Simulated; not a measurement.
**What Mo → Ru does to MoSi2**

Take MoSi₂ (space group I4/mmm, No. 139; a = 3.2170 Å, c = 7.8732 Å) as the base.

Modification: Ru takes the place of Mo on all its sites, then cell and atoms are relaxed.

Level of theory: PBE, spin-orbit coupling left out, earlier PAW set. k-mesh 20×20×20 (Γ-centred); smearing 0.05 eV (Fermi–Dirac).

The volume per atom shrinks by 0.29 Å³, from 13.58 Å³ to 13.29 Å³ and the density goes up by 0.35 g/cm³ (6.20 g/cm³ → 6.55 g/cm³). The lattice parameter a rises by 0.026 Å, from 3.217 Å to 3.243 Å and the c/a ratio falls by 0.111 to 2.336. The space group is still I4/mmm (No. 139) and the shortest interatomic distance drops by 0.105 Å (2.596 Å → 2.491 Å). The band gap stays zero.

Final structure:

```
CELL_PARAMETERS angstrom
     -1.62175     1.62175     3.78856
      1.62175    -1.62175     3.78856
      1.62175     1.62175    -3.78856
ATOMIC_POSITIONS crystal
  Ru 0.00000 0.00000 0.00000
  Si 0.33563 0.33563 0.00000
  Si 0.66437 0.66437 0.00000
```

Stability against distortions was not tested. As relaxed here, RuSi2 is a hypothetical phase, not in the database extracts checked. The final runs are not spin-polarised. RuSi2 has a high density of states at the Fermi level and may be magnetic at this level.
